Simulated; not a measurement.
This concerns the formation energy of the neutral Y_Ca in CaF2 (fluorite, Fm-3m). Reaction: Y (hcp) + 8 CaF2 (fluorite) → cell A + Ca (fcc).

Cell A: a supercell of 24 sites of CaF2 (fluorite, Fm-3m) with Y on a Ca site (8 F at 2.33–2.39 Å); an odd number of electrons; spin state with PBE: net moment 1.0 μB a cell, k-point mesh 5×5×5.
```yaml
crystal:
  lattice:
    - [7.79346, 0.00000, 0.00000]
    - [3.89673, 6.74934, 0.00000]
    - [3.89673, 2.24978, 6.36334]
  atoms:
    - { symbol: Y, position: [0.98730, 0.01234, 0.01188] }
    - { symbol: F, position: [0.14052, 0.11839, 0.11713] }
    - { symbol: F, position: [0.36444, 0.37782, 0.37681] }
    - { symbol: Ca, position: [0.99548, 0.00426, 0.49792] }
    - { symbol: F, position: [0.11952, 0.12403, 0.63623] }
    - { symbol: F, position: [0.37168, 0.37846, 0.87756] }
    - { symbol: Ca, position: [0.99552, 0.49860, 0.00363] }
    - { symbol: F, position: [0.11910, 0.63691, 0.12334] }
    - { symbol: F, position: [0.37117, 0.87821, 0.37776] }
    - { symbol: Ca, position: [0.00067, 0.49910, 0.49834] }
    - { symbol: F, position: [0.12162, 0.62808, 0.62790] }
    - { symbol: F, position: [0.36294, 0.88022, 0.88000] }
    - { symbol: Ca, position: [0.50069, 0.99902, 0.99839] }
    - { symbol: F, position: [0.62282, 0.11777, 0.11767] }
    - { symbol: F, position: [0.87976, 0.37746, 0.37717] }
    - { symbol: Ca, position: [0.50126, 0.00436, 0.49779] }
    - { symbol: F, position: [0.62192, 0.12001, 0.63469] }
    - { symbol: F, position: [0.88145, 0.37695, 0.85857] }
    - { symbol: Ca, position: [0.50112, 0.49869, 0.00355] }
    - { symbol: F, position: [0.62226, 0.63532, 0.11930] }
    - { symbol: F, position: [0.88198, 0.85926, 0.37627] }
    - { symbol: Ca, position: [0.50005, 0.49968, 0.49907] }
    - { symbol: F, position: [0.62132, 0.62858, 0.62744] }
    - { symbol: F, position: [0.87575, 0.88063, 0.87952] }
```

Reference: Ca (fcc, Fm-3m), 1 atom in the cell, k-point mesh 18×18×18 on the run's own vectors. Conventional cell: a = 5.5264 Å, b = 5.5264 Å, c = 5.5264 Å, α = 90.00°, β = 90.00°, γ = 90.00°.

Reference: Y (hcp, P6₃/mmc), 2 atoms in the cell, k-point mesh 24×24×10 on the run's own vectors. Conventional cell: a = b = 3.6524 Å, c = 5.7001 Å, α = β = 90.00°, γ = 120.00°.

Reference: CaF2 (fluorite, Fm-3m), 24 atoms in the cell, the relaxed perfect crystal repeated, atoms not moved again, k-point mesh 5×5×5 on the run's own vectors.

All numbers come from an electronic-structure code, plane waves with PAW, its PAW set soft_1, cutoff 420 eV. The structures are at rest with PBE, within the held lattices; other levels are single points on them. HSE06 runs on coarser k-point meshes, mended by the PBE difference between the two meshes. Some cells are metallic or hold partly filled levels, where a hybrid on a coarse mesh is less sure. Neutral cells; Fermi-Dirac smearing of at most 0.10 eV in the solids, energies taken to zero width. The lattices are those relaxed with PBE, so at other levels the solids can be strained, which adds to the spread. Larger cells are relaxed from a start prepared with the learned potential CHGNet till forces fall under 0.03 eV/Å, which some starts already meet. A dispersion term (D3(BJ), or D4 for r2SCAN) was computed beside these levels and is taken off wherever the name lacks it. Space groups of crystals are read within 0.01 Å. Nuclei at rest; no vibrational terms. No structure search was made; lower ones may exist. Spin states are those reached from the starting moments, not proven ground states. Values are for these cell sizes. Mesh and cell size may move defect energies by 0.1 eV or more. The value holds for the reservoirs listed; other chemical potentials shift it.

Problem. What is the computed value (PBE)?

Solution. 2.19 eV, for Y (hcp) + 8 CaF2 (fluorite) → cell A + Ca (fcc).

Problem. List the value at the remaining levels and say how far they part.

Solution. 
```tsv
Level	value (eV)	less PBE
HSE06	2.12	-0.07
```

The levels shown span 0.07 eV, from HSE06 (2.12) to PBE (2.19).
